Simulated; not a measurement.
The starting structures come from a database of crystals and need not be the phases stable at ambient conditions.

 Where the default PAW files enter, the runs use the earlier of the program's two default sets.

# Evanescent states of SrCl2 (Fm-3m, fluorite, not sure to be the ambient phase, 3 atoms a cell, 28.6 Å³ an atom) along the normal of (001)

The numbers are results of r2SCAN (plane waves, PAW), not measurements.

No gap correction and no spin-orbit coupling.

Energies count from the valence-band top; κ is the least over a 6×6 mesh across the current.

```
E (eV)  κ (1/Å)  where
------  -------  -----
0.14      0.124      Γ
0.41      0.206      Γ
0.68      0.258      Γ
0.94      0.295      Γ
1.22      0.316      Γ
1.49        ___      Γ
1.75        ___      Γ
2.02        ___      Γ
2.29        ___      Γ
2.56        ___      Γ
2.83        ___      Γ
3.10        ___      Γ
3.38        ___      Γ
3.65        ___      Γ
3.92        ___      Γ
4.18        ___      Γ
4.46        ___      Γ
4.72      0.290      Γ
5.00      0.266      Γ
5.26      0.233      Γ
5.54      0.188      Γ
5.80      0.111      Γ
```

### Question
What belongs in the gaps?

### Answer

- 1.49, κ (1/Å): 0.330
- 1.75, κ (1/Å): 0.341
- 2.02, κ (1/Å): 0.348
- 2.29, κ (1/Å): 0.354
- 2.56, κ (1/Å): 0.356
- 2.83, κ (1/Å): 0.357
- 3.10, κ (1/Å): 0.355
- 3.38, κ (1/Å): 0.351
- 3.65, κ (1/Å): 0.344
- 3.92, κ (1/Å): 0.335
- 4.18, κ (1/Å): 0.324
- 4.46, κ (1/Å): 0.309
